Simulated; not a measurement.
```yaml
crystal:
  lattice:
    - [-0.00726, -0.01353, 7.49018]
    - [7.48705, -0.00407, -0.00727]
    - [-0.00407, 7.48953, -0.01356]
  atoms:
    - { symbol: Cu, position: [0.99938, 0.50064, 0.99793] }
    - { symbol: Zn, position: [0.00784, 0.74413, 0.24465] }
    - { symbol: Cu, position: [0.25463, 0.74918, 0.00113] }
    - { symbol: Zn, position: [0.00468, 0.99472, 0.99627] }
    - { symbol: Zn, position: [0.00758, 0.25435, 0.24479] }
    - { symbol: Zn, position: [0.00497, 0.50331, 0.50165] }
    - { symbol: Cu, position: [0.99914, 0.74808, 0.75084] }
    - { symbol: Cu, position: [0.25482, 0.24951, 0.99965] }
    - { symbol: Zn, position: [0.26555, 0.49933, 0.24512] }
    - { symbol: Cu, position: [0.25182, 0.74776, 0.49922] }
    - { symbol: Cu, position: [0.50092, 0.50059, 0.00207] }
    - { symbol: Cu, position: [0.49883, 0.75121, 0.24998] }
    - { symbol: Zn, position: [0.74140, 0.74819, 0.99763] }
    - { symbol: Zn, position: [0.00708, 0.99594, 0.50299] }
    - { symbol: Zn, position: [0.00411, 0.25163, 0.75451] }
    - { symbol: Cu, position: [0.25006, 0.00031, 0.24723] }
    - { symbol: Cu, position: [0.24938, 0.25232, 0.50079] }
    - { symbol: Zn, position: [0.25973, 0.50541, 0.75552] }
    - { symbol: Cu, position: [0.49841, 0.99982, 0.00150] }
    - { symbol: Cu, position: [0.49635, 0.24877, 0.25042] }
    - { symbol: Cu, position: [0.49785, 0.50012, 0.49920] }
    - { symbol: Cu, position: [0.50058, 0.75299, 0.75006] }
    - { symbol: Zn, position: [0.73692, 0.25261, 0.00108] }
    - { symbol: Cu, position: [0.74916, 0.50022, 0.25102] }
    - { symbol: Zn, position: [0.74172, 0.74837, 0.50192] }
    - { symbol: Zn, position: [0.25849, 0.99429, 0.75660] }
    - { symbol: Zn, position: [0.48843, 0.00074, 0.49828] }
    - { symbol: Cu, position: [0.49714, 0.24827, 0.74973] }
    - { symbol: Zn, position: [0.74239, 0.00014, 0.24808] }
    - { symbol: Zn, position: [0.73972, 0.25328, 0.49907] }
    - { symbol: Zn, position: [0.74106, 0.50155, 0.75236] }
    - { symbol: Cu, position: [0.74986, 0.00221, 0.74869] }
```

Calculation: PBE (plane waves to 420 eV, PAW). Spin–orbit coupling is left out. Its k-point mesh 5×5×5, Fermi–Dirac width 0.05 eV.

Problem. The cell above is the relaxed one. Work out from its lattice and positions the composition and order of the alloy, its volume per atom and its bond lengths.

Solution. A 32-atom cell of (Cu,Zn) started in the face-centred cubic structure (hypothetical at this composition, where real brass is body-centred cubic or its ordered CsCl-type variant), site fractions Cu 0.500, Zn 0.500, short-range order -0.02 among the nearest mixed sites of the first mixed sublattice (0 is random, a negative value favours unlike neighbours), space group P1 at the end.
The volume per atom is 13.13 Å³, the Cu–Zn bonds (within 1.22 times the sum of covalent radii) is 2.629 Å on average, from 2.539 to 2.723 (98) and the Cu–Cu bonds (within 1.22 times the sum of covalent radii) is 2.644 Å on average, from 2.603 to 2.685 (47). The Zn–Zn bonds (within 1.22 times the sum of covalent radii) is 2.695 Å on average, from 2.595 to 2.787 (47).
